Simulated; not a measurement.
In a bare wurtzite InN nanowire along [0001], 12 atoms a period, the lowest empty band has its minimum at Γ and lies 0.022 eV higher 0.0348 Å⁻¹ away along the axis.

The numbers are results of PBE (plane waves to 420 eV, PAW), not measurements. Mesh 1×1×6. No spin polarisation, so a magnetic state wasn't tested. One-dimensional cell, images about 11 Å apart. An idealised model, cut from the bulk lattice. It keeps the symmetry and period of its start, so it need not be a minimum against all distortions. Values not marked SOC lack spin–orbit coupling.

**Question.** Estimate the electron mass along the axis.

**Answer.** For a parabola ΔE = ħ²Δk²/2m, and ħ²/2mₑ = 3.810 eV Å². So m/mₑ = 3.810 × 0.0348²/0.022 = 0.21. The curvature over a step a third as long gives 0.20; the band is close to a parabola here.
